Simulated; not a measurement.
Dissolving oxides in antipolar orthorhombic HfO2

Cells of 16 cation and 32 anion sites of antipolar orthorhombic HfO2, started on the undoped lattice; atoms and cell relaxed at PBE, the atoms first with the CHGNet potential, static lattice at 0 K. Guests replace Hf, two on neighbouring sites with an O vacancy next to them. Where both kinds of O site were run, the lower is taken. These are ordered model cells; other placings weren't searched. A relaxation keeps the symmetry of its start, so cells that end above P1 had no distortion open that lowers it, and may be saddles; none was kicked. Hf that leaves is counted as monoclinic HfO2.

Plane-wave PAW runs of the program, PBE at 420 eV, without spin–orbit coupling or a Hubbard term. No spin polarisation.

| cell | atoms gained or lost | volume at the end (Å³) | total energy (eV) | energy per guest cation (eV) |
|---|---|---|---|---|
| unchanged | – | 543.1 | -269785.764 | – |
| with two Al and one O vacancy | +2 Al, −2 Hf, −1 O | 531.4 | -238844.761 | ? |
| with two Ga and one O vacancy | +2 Ga, −2 Hf, −1 O | 537.6 | -245330.387 | +1.04 |
| with two In and one O vacancy | −2 Hf, +2 In, −1 O | 550.7 | -248958.549 | +1.12 |
| with two La and one O vacancy | −2 Hf, +2 La, −1 O | 567.0 | -250272.367 | +1.05 |

References, each relaxed at the same level, as energy of the whole oxide per cation: Al from corundum, -1392.402 eV; Ga from beta Ga2O3, -4635.030 eV; Hf from monoclinic HfO2, -16861.680 eV; In from bixbyite In2O3, -6449.188 eV; La from hexagonal La2O3, -7106.034 eV.

**Question.** Work out the missing value, for «with two Al and one O vacancy», and say where it stands among the rows.

**Answer.** [-238844.761 − (-269785.764) − 2 × (-1392.402) + 2 × (-16861.680)] / 2 = +1.22 eV, number 4 of 4 from the lowest. A positive value means that the change costs energy against the references at 0 K, at PBE.
